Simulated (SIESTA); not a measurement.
**Convergence series on CoSnO₃ (R-3, 10 atoms in the cell)**

```
CELL_PARAMETERS angstrom
      2.67959     1.54706     4.74894
     -2.67959     1.54706     4.74894
      0.00000    -3.09413     4.74894
ATOMIC_POSITIONS crystal
  Co 0.35852 0.35852 0.35852
  Co 0.64148 0.64148 0.64148
  Sn 0.14715 0.14715 0.14715
  Sn 0.85285 0.85285 0.85285
  O  0.04882 0.75644 0.44805
  O  0.95118 0.24356 0.55195
  O  0.44805 0.04882 0.75644
  O  0.55195 0.95118 0.24356
  O  0.75644 0.44805 0.04882
  O  0.24356 0.55195 0.95118
```
Moments meant for the start (each program seeds them in its own way; μB, in the order of the atoms Co Co Sn Sn O O O O O O): 3.0 3.0 0.0 0.0 0.0 0.0 0.0 0.0 0.0 0.0.

Level of theory: LDA PW92+U, numerical atomic orbitals DZP, PseudoDojo LDA standard norm-conserving potentials (rewritten from UPF to PSML) (SIESTA 5.4.2).

The starting cell comes from a database of computed structures (which also holds hypothetical and non-ambient phases and stackings), without a prior relaxation at this level. The magnetic order is the one reached from the typed start; others were not searched systematically. With U or open f shells several self-consistent states can exist. Values carry the incompleteness of an atom-centred basis. In the base run, with a pressure of about -8 GPa the cell is away from its equilibrium volume at this level. Another mesh or the band path of this cell gives a smaller gap, so this value is not converged in the mesh.

Held fixed: XC.functional = LDA; XC.authors = PW92; potentials = PseudoDojo LDA standard; PAO.BasisSize = DZP; PAO.EnergyShift = 0.005 Ry; MeshCutoff = 300 Ry; OccupationFunction = FD; ElectronicTemperature = 1578.21 K; Spin = polarized; DFTU.ProjectorGenerationMethod = 2; DFTU.CutoffNorm = 0.9; DFTU.FirstIteration = true; DFTU.proj = [Co 1, n=3 2, 3.32 0.00, 0.00 0.00]; MaxSCFIterations = 150; SCF.Mixer.Method = Pulay; SCF.Mixer.Weight = 0.1; SCF.Mixer.History = 8; SCF.DM.Tolerance = 1.0E-05.

The k-mesh (kgrid.MonkhorstPack) was refined from 1 1 1 in run 1 through 2 2 2, 3 3 3 and 4 4 4 to 5 5 5 in run 5, each shifted by 0.5 0.5 0.5; energies are per atom, relative to the last run.

```json
[
 {"run": "1", "ΔF (meV/atom)": "-9.9", "pressure (GPa)": "-9.69", "largest force (eV/Å)": "0.797", "gap on the mesh (eV)": "–", "size of the net moment (μB/atom)": "0.60", "k-points": "1", "iterations": "89", "ending": "converged"},
 {"run": "2", "ΔF (meV/atom)": "2.6", "pressure (GPa)": "-8.48", "largest force (eV/Å)": "0.326", "gap on the mesh (eV)": "1.566", "size of the net moment (μB/atom)": "0.60", "k-points": "4", "iterations": "111", "ending": "converged"},
 {"run": "3", "ΔF (meV/atom)": "–", "pressure (GPa)": "–", "largest force (eV/Å)": "–", "gap on the mesh (eV)": "–", "size of the net moment (μB/atom)": "–", "k-points": "18", "iterations": "150", "ending": "not converged"},
 {"run": "4", "ΔF (meV/atom)": "0.03", "pressure (GPa)": "-8.48", "largest force (eV/Å)": "0.342", "gap on the mesh (eV)": "0.957", "size of the net moment (μB/atom)": "0.60", "k-points": "32", "iterations": "113", "ending": "converged"},
 {"run": "5", "ΔF (meV/atom)": "0.00", "pressure (GPa)": "-8.48", "largest force (eV/Å)": "0.342", "gap on the mesh (eV)": "0.826", "size of the net moment (μB/atom)": "0.60", "k-points": "75", "iterations": "114", "ending": "converged"}
]
```
